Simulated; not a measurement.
Zinc-blende GaN under load (space group I-4m2), the program with PBE with spin-orbit coupling, rigid bands. Condition of this run: uniaxial stress along [001] of 20 GPa (compression positive) (the target of the relaxation). Band gap 1.44 eV, N_c = 1.80e18 cm⁻³ and N_v = 1.11e19 cm⁻³ at 300 K, conductivity masses along y (a = (0.00, 2.44, 1.78) Å; b = (2.44, 0.00, 1.78) Å; c = (2.44, 2.44, 0.00) Å) of 0.198 mₑ (electrons) and 1.12 mₑ (holes). Take k_BT = 0.02585 eV.

Find the intrinsic carrier density and the intrinsic Fermi level.

n_i = √(N_c N_v) exp(−E_g/2k_BT) = 4.47e18 × exp(−27.85) = 3.6e6 cm⁻³. The level lies (k_BT/2) ln(N_v/N_c) = 24 meV from mid-gap (positive towards the conduction band). Each 0.1 eV added to the gap lowers n_i by a factor of 6.9.

A film of it is 3 nm thick, with its normal along the direction named. Estimate the confinement energies in an infinite well.

ħ²π²/(2m t²) = 0.376 eV·nm²/(m/mₑ × t²) gives 211 meV for electrons and 37.3 meV for holes, so the gap would widen to about 1.69 eV. Finite barriers and nonparabolic bands lower this, and with several valleys or bands the heaviest mass along the normal sets the lowest level, not this average.

What thermal injection velocity √(2k_BT/πm) limits a ballistic channel along the direction named?

1.21e7 cm/s for electrons and 5.08e6 cm/s for holes, a ratio of √(m_h/m_e) = 2.38, for dilute carriers.

Rigid bands with the computed gap, which PBE puts well too low for GaN, so the true intrinsic density is many orders of magnitude smaller; masses take one relaxation time for all states. Geometry: cell and atoms relaxed with PBEsol.
